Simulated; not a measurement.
Step 4 of a relaxation of a melt-quenched model of amorphous Al$_{28}$O$_{44}$Hf. It is a model cell: composition and starting density were chosen by hand, and all elements were melted together.

```yaml
crystal:
  lattice:
    - [9.56475, -0.04829, -0.17709]
    - [-0.04829, 8.83511, 0.03029]
    - [-0.17709, 0.03029, 9.50066]
  atoms:
    - { symbol: Al, position: [0.84781, 0.24594, 0.45220] }
    - { symbol: Al, position: [0.54249, 0.86244, 0.69052] }
    - { symbol: Al, position: [0.52479, 0.55855, 0.68299] }
    - { symbol: Al, position: [0.40327, 0.31768, 0.17033] }
    - { symbol: Al, position: [0.01325, 0.04907, 0.31475] }
    - { symbol: Al, position: [0.28122, 0.77540, 0.04467] }
    - { symbol: Al, position: [0.57625, 0.03438, 0.42411] }
    - { symbol: Al, position: [0.30953, 0.51616, 0.41351] }
    - { symbol: Al, position: [0.12579, 0.64951, 0.71538] }
    - { symbol: Al, position: [0.84881, 0.89544, 0.56453] }
    - { symbol: Al, position: [0.07311, 0.35806, 0.22114] }
    - { symbol: Al, position: [0.87870, 0.30951, 0.97428] }
    - { symbol: Al, position: [0.04773, 0.73448, 0.33301] }
    - { symbol: Al, position: [0.59901, 0.40301, 0.44883] }
    - { symbol: Al, position: [0.16070, 0.13947, 0.00091] }
    - { symbol: Al, position: [0.77152, 0.50548, 0.21403] }
    - { symbol: Al, position: [0.29682, 0.47567, 0.90782] }
    - { symbol: Al, position: [0.54351, 0.01849, 0.13279] }
    - { symbol: Al, position: [0.81699, 0.71761, 0.83075] }
    - { symbol: Al, position: [0.27957, 0.09002, 0.37448] }
    - { symbol: Al, position: [0.83172, 0.03037, 0.89269] }
    - { symbol: Al, position: [0.03500, 0.61964, 0.05660] }
    - { symbol: Al, position: [0.29726, 0.80261, 0.49790] }
    - { symbol: Al, position: [0.86062, 0.53709, 0.56169] }
    - { symbol: Al, position: [0.13095, 0.29366, 0.63939] }
    - { symbol: Al, position: [0.49210, 0.65527, 0.20099] }
    - { symbol: Al, position: [0.77483, 0.84675, 0.15544] }
    - { symbol: Al, position: [0.25446, 0.99032, 0.77408] }
    - { symbol: O, position: [0.29072, 0.29617, 0.00576] }
    - { symbol: O, position: [0.75583, 0.40998, 0.05593] }
    - { symbol: O, position: [0.66475, 0.97631, 0.27188] }
    - { symbol: O, position: [0.90475, 0.72455, 0.48377] }
    - { symbol: O, position: [0.77960, 0.44389, 0.39241] }
    - { symbol: O, position: [0.16170, 0.16005, 0.77917] }
    - { symbol: O, position: [0.16993, 0.65448, 0.91156] }
    - { symbol: O, position: [0.16882, 0.62842, 0.48188] }
    - { symbol: O, position: [0.44464, 0.84945, 0.12055] }
    - { symbol: O, position: [0.96779, 0.12924, 0.98140] }
    - { symbol: O, position: [0.93478, 0.88299, 0.24253] }
    - { symbol: O, position: [0.15201, 0.13670, 0.20054] }
    - { symbol: O, position: [0.20156, 0.46109, 0.73035] }
    - { symbol: O, position: [0.95593, 0.35534, 0.57977] }
    - { symbol: O, position: [0.65745, 0.21081, 0.47566] }
    - { symbol: O, position: [0.39434, 0.68749, 0.35704] }
    - { symbol: O, position: [0.03612, 0.40944, 0.02911] }
    - { symbol: O, position: [0.93533, 0.23830, 0.28601] }
    - { symbol: O, position: [0.25287, 0.40754, 0.26517] }
    - { symbol: O, position: [0.97097, 0.55034, 0.24063] }
    - { symbol: O, position: [0.75542, 0.21276, 0.83743] }
    - { symbol: O, position: [0.68127, 0.68074, 0.20139] }
    - { symbol: O, position: [0.53405, 0.19788, 0.04682] }
    - { symbol: O, position: [0.86708, 0.90355, 0.75817] }
    - { symbol: O, position: [0.40589, 0.97758, 0.48717] }
    - { symbol: O, position: [0.23611, 0.95783, 0.95844] }
    - { symbol: O, position: [0.42031, 0.72036, 0.63924] }
    - { symbol: O, position: [0.66255, 0.91645, 0.56176] }
    - { symbol: O, position: [0.43100, 0.14044, 0.27274] }
    - { symbol: O, position: [0.43800, 0.43930, 0.53159] }
    - { symbol: O, position: [0.70477, 0.96068, 0.00915] }
    - { symbol: O, position: [0.93634, 0.60925, 0.73328] }
    - { symbol: O, position: [0.18799, 0.83965, 0.67103] }
    - { symbol: O, position: [0.53396, 0.44335, 0.26123] }
    - { symbol: O, position: [0.45442, 0.02472, 0.77105] }
    - { symbol: O, position: [0.63490, 0.71593, 0.79130] }
    - { symbol: O, position: [0.88086, 0.72374, 0.00585] }
    - { symbol: O, position: [0.15392, 0.72541, 0.16835] }
    - { symbol: O, position: [0.16000, 0.91725, 0.38896] }
    - { symbol: O, position: [0.68268, 0.49887, 0.61134] }
    - { symbol: O, position: [0.47061, 0.42632, 0.81902] }
    - { symbol: O, position: [0.20175, 0.21919, 0.48828] }
    - { symbol: O, position: [0.38760, 0.58759, 0.04681] }
    - { symbol: O, position: [0.91623, 0.05645, 0.48355] }
    - { symbol: Hf, position: [0.55190, 0.21946, 0.85161] }
```

All values below come from PBE, scalar-relativistic without spin-orbit coupling (plane waves to 420 eV, PAW). Sampling: the zone centre alone; Fermi-Dirac width 0.02 eV; no spin polarisation.

Problem. What forces act on the atoms?

Solution. 
```tsv
atom	Fx	Fy	Fz
Al1	0.08	0.06	-0.12
Al2	0.05	-0.05	0.07
Al3	-0.01	-0.28	0.12
Al4	0.13	0.13	0.06
Al5	-0.10	-0.18	0.05
Al6	0.10	0.07	0.10
Al7	0.07	-0.03	-0.02
Al8	0.13	0.01	-0.12
Al9	-0.05	0.00	0.08
Al10	-0.04	-0.01	-0.04
Al11	0.07	-0.20	0.09
Al12	0.07	0.07	0.14
Al13	0.07	-0.11	0.07
Al14	0.00	0.07	-0.09
Al15	-0.02	0.01	-0.10
Al16	0.36	0.18	-0.10
Al17	0.23	-0.16	-0.10
Al18	-0.10	-0.14	0.23
Al19	-0.07	0.03	0.12
Al20	0.01	-0.02	0.12
Al21	0.04	-0.08	0.07
Al22	-0.04	-0.04	0.07
Al23	0.05	-0.12	-0.11
Al24	-0.09	0.04	0.01
Al25	0.07	0.06	0.01
Al26	0.06	0.13	-0.06
Al27	-0.08	-0.04	-0.03
Al28	0.13	-0.06	-0.04
O29	-0.02	-0.01	-0.02
O30	-0.14	-0.10	-0.04
O31	-0.09	-0.05	-0.03
O32	0.03	0.02	-0.03
O33	-0.07	-0.02	-0.01
O34	-0.01	-0.07	0.11
O35	0.00	-0.03	-0.13
O36	-0.12	0.15	0.01
O37	-0.07	0.03	-0.07
O38	0.04	0.05	-0.02
O39	0.04	0.04	0.03
O40	0.09	-0.01	0.02
O41	-0.08	-0.03	-0.03
O42	0.01	-0.09	0.06
O43	-0.01	-0.04	0.04
O44	0.01	0.05	0.05
O45	0.19	0.03	-0.10
O46	-0.09	0.05	0.05
O47	-0.11	0.06	0.05
O48	-0.15	0.07	-0.05
O49	0.91	-0.17	-0.12
O50	-0.10	-0.18	0.08
O51	-0.14	-0.03	0.74
O52	-0.04	0.00	-0.06
O53	-0.05	0.05	-0.03
O54	-0.08	-0.05	-0.01
O55	-0.04	0.05	-0.02
O56	0.03	0.07	-0.04
O57	0.01	-0.09	0.00
O58	-0.03	-0.02	0.06
O59	0.01	0.12	-0.10
O60	0.07	-0.07	-0.05
O61	0.02	0.01	-0.02
O62	-0.13	-0.13	-0.07
O63	0.01	-0.15	0.12
O64	0.02	0.03	-0.06
O65	0.02	-0.02	-0.05
O66	-0.06	0.10	0.04
O67	0.10	0.15	-0.06
O68	0.03	0.04	0.07
O69	0.10	-0.25	0.07
O70	-0.01	-0.01	-0.11
O71	-0.05	-0.01	0.04
O72	0.04	0.04	0.01
Hf73	-1.24	1.08	-0.85
```
(forces in eV/Å)
